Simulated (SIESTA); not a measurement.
A self-consistent single point of Ba (Im-3m, 1 atom in the cell) with SIESTA.

Level of theory: GGA PBEsol, numerical atomic orbitals DZP, PseudoDojo PBEsol standard norm-conserving potentials (rewritten from UPF to PSML) (SIESTA).

```yaml
crystal:
  lattice:
    - [-2.50799, 2.50799, 2.50799]
    - [2.50799, -2.50799, 2.50799]
    - [2.50799, 2.50799, -2.50799]
  atoms:
    - { symbol: Ba, position: [0.00000, 0.00000, 0.00000] }
```

Reference input (self-consistent single point, DFT, GGA PBE, numerical atomic orbitals DZP, PseudoDojo PBE standard norm-conserving potentials (rewritten from UPF to PSML)): XC.functional = GGA; XC.authors = PBE; potentials = PseudoDojo PBE standard; PAO.BasisSize = DZP; PAO.EnergyShift = 0.01 Ry; MeshCutoff = 400 Ry; kgrid.MonkhorstPack = 8 8 8; OccupationFunction = MP; OccupationMPOrder = 0; ElectronicTemperature = 100 meV; MaxSCFIterations = 150; SCF.Mixer.Method = Pulay. This run's input differs from it in these lines:

```diff
@@ -1,2 +1,2 @@
-# files in the folder: Ba.psml (PseudoDojo PBE standard)
+# files in the folder: Ba.psml (PseudoDojo PBEsol standard)
 SystemName  Ba
@@ -21,3 +21,3 @@
 XC.functional                GGA
-XC.authors                   PBE
+XC.authors                   PBEsol
 PAO.BasisSize                DZP
```

Log, with long lists cut:

```
        iscf     Eharris(eV)        E_KS(eV)     FreeEng(eV)     dDmax    Ef(eV) dHmax(eV)
   scf:    1     -757.289041     -760.013215     -760.022518  0.471485 -2.375050  1.786985
   scf:    2     -760.067289     -760.040664     -760.049852  0.041541 -2.401365  1.335681
   scf:    3     -760.101220     -760.074110     -760.083030  0.108482 -2.472841  0.017044
   scf:    4     -760.074051     -760.074090     -760.082978  0.006893 -2.479826  0.058684
   scf:    5     -760.074190     -760.074145     -760.083039  0.004018 -2.477443  0.002284
   scf:    6     -760.074146     -760.074145     -760.083039  0.000136 -2.477338  0.000300
mix: Pulay -- inversion failed, > SVD [rank/size] 2 / 5
   scf:    7     -760.074146     -760.074145     -760.083039  0.000021 -2.477352  0.000005
SCF Convergence by DM+H criterion
max |DM_out - DM_in|         :     0.0000211235
max |H_out - H_in|      (eV) :     0.0000049819
SCF cycle converged after 7 iterations

Using DM_out to compute the final energy and forces

siesta: E_KS(eV) =             -760.0741

siesta: E_KS - E_eggbox =      -760.0741

siesta: Atomic forces (eV/Ang):
     1    0.000000    0.000000    0.000000
   Tot    0.000000    0.000000    0.000000
   Max    0.000000
   Res    0.000000    sqrt( Sum f_i^2 / 3N )
   Max    0.000000    constrained

Stress tensor Voigt[x,y,z,yz,xz,xy] (kbar):      -50.18      -50.18      -50.18        0.00        0.00        0.00
(Free)E + p*V (eV/cell)     -758.1065
Target enthalpy (eV/cell)     -760.0830

siesta: Program's energy decomposition (eV):
siesta: FreeEng =      -760.083039

siesta: Stress tensor (static) (eV/Ang**3):
   [... lines left out ...]
siesta: Cell volume =         63.101318 Ang**3
siesta:          50.18479061         50.18479061  kBar
   [... lines left out ...]

mulliken: Atomic and Orbital Populations:

Species: Ba
Atom  Qatom  Qorb
               5s      6s      6s      5py     5pz     5px     6py     6pz
               6px
   1 10.000   2.003   1.523  -0.244   2.027   2.027   2.027   0.212   0.212
              0.212

mulliken: Qtot =       10.000

Mulliken Atomic Populations:
Atom #   charge [q] valence [e]  Species
     1     0.000000   10.000000  Ba
 Total     0.000000
```

The run converged in 7 iterations. Against the reference run the pressure goes from 5.89 to 5.02 GPa.

The starting cell has typed, rounded lattice constants, without a prior relaxation at this level. Its lattice was rescaled by a random factor within 2.5 % of one. The DZP basis made here has only s and p orbitals, as the Mulliken list shows. It lacks the 5d orbitals that take part in barium's bonding, so the pressure of about 5 GPa is largely an artefact of the basis and no sign that the real crystal is compressed at this volume. Both runs share this fault.
